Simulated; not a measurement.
Si (I4_1/amd), PBE with spin-orbit coupling, rigid bands: Condition of this run: biaxial stress in (001) of -1.8 GPa (compression positive) (the target of the relaxation). band gap 0.39 eV, N_c = 1.00e19 cm⁻³ and N_v = 5.05e18 cm⁻³ at 300 K, conductivity masses along z (a = (0.00, 2.75, 2.69) Å; b = (2.75, 0.00, 2.69) Å; c = (2.75, 2.75, 0.00) Å) of 0.957 mₑ (electrons) and 0.321 mₑ (holes). Take k_BT = 0.02585 eV.

Problem. What built-in voltage has an abrupt junction with N_A = 1e17 and N_D = 1e17 cm⁻³, all dopants ionised?

Solution. V_bi = E_g/e − (k_BT/e) ln(N_c N_v/(N_A N_D)) = 0.39 − 0.02585 × 8.53 = 0.17 V. It follows the computed gap one for one.

Problem. What thermal injection velocity √(2k_BT/πm) limits a ballistic channel along the direction named?

Solution. 5.50e6 cm/s for electrons and 9.50e6 cm/s for holes, a ratio of √(m_h/m_e) = 0.579, for dilute carriers.

Problem. Find the intrinsic carrier density and the intrinsic Fermi level.

Solution. n_i = √(N_c N_v) exp(−E_g/2k_BT) = 7.11e18 × exp(−7.54) = 3.8e15 cm⁻³. The level lies (k_BT/2) ln(N_v/N_c) = -9 meV from mid-gap (positive towards the conduction band). Each 0.1 eV added to the gap lowers n_i by a factor of 6.9.

Rigid, parabolic bands with the computed gap. PBE makes silicon's gap much too small, so a real junction has a higher built-in voltage and real silicon an intrinsic density lower by orders of magnitude. Masses take one relaxation time for all states. Geometry: cell and atoms relaxed with PBEsol.
